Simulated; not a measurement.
Consider a 16-atom cell of (Zn,Cd)Se started in the wurtzite structure, site fractions Zn 0.750, Cd 0.250, short-range order -0.11 among the nearest mixed sites of the first mixed sublattice (0 is random, a negative value favours unlike neighbours), space group Pmc2_1 at the end, an ordered arrangement that its symmetry holds. Its start:

```xyz
16
Lattice="8.2744 0.0000 0.0000 0.0000 7.1675 0.0000 0.0000 0.0000 6.7879" Properties=species:S:1:pos:R:3 pbc="T T T"
Zn     0.0540     2.4076     0.0121
Zn     4.0832     2.4076     0.0121
Zn     2.0686     5.9829     0.0192
Cd     6.2058     5.9362    -0.0038
Zn     2.0686     1.1846     3.4132
Cd     6.2058     1.2313     3.3901
Zn     4.0832     4.7599     3.4060
Zn     0.0540     4.7599     3.4060
Se     0.1165     2.4472     2.4898
Se     4.0207     2.4472     2.4898
Se     2.0686     5.9921     2.5286
Se     6.2058     5.8299     2.6612
Se     2.0686     1.1754     5.9225
Se     6.2058     1.3376     6.0551
Se     4.0207     4.7203     5.8837
Se     0.1165     4.7203     5.8837
```

The mixing enthalpy is taken against the end members in the wurtzite type (which need not be the stable form of ZnSe), relaxed in the same cell and mesh.

Method: PBE (plane waves to 420 eV, PAW). Spin–orbit coupling is left out; PBE gaps are too small against experiment. Its k-point mesh 3×4×4, Fermi–Dirac width 0.01 eV.

Question: Predict the alloy's volume, bond lengths, mixing enthalpy and gap.

Answer: 
| Item | Value |
|---|---|
| volume per atom | 24.97 Å³ |
| Se–Zn bonds (within 1.22 times the sum of covalent radii) | 2.491 Å on average, from 2.478 to 2.505 (24) |
| Cd–Se bonds (within 1.22 times the sum of covalent radii) | 2.665 Å on average, from 2.660 to 2.670 (8) |
| mixing enthalpy per site of the mixed sublattice | 13 meV |
| departure of the mean lattice parameter from Vegard's line | under 0.15 %, inside the noise of the relaxations |
| PBE gap over the mesh and listed points off it | 0.96 eV |
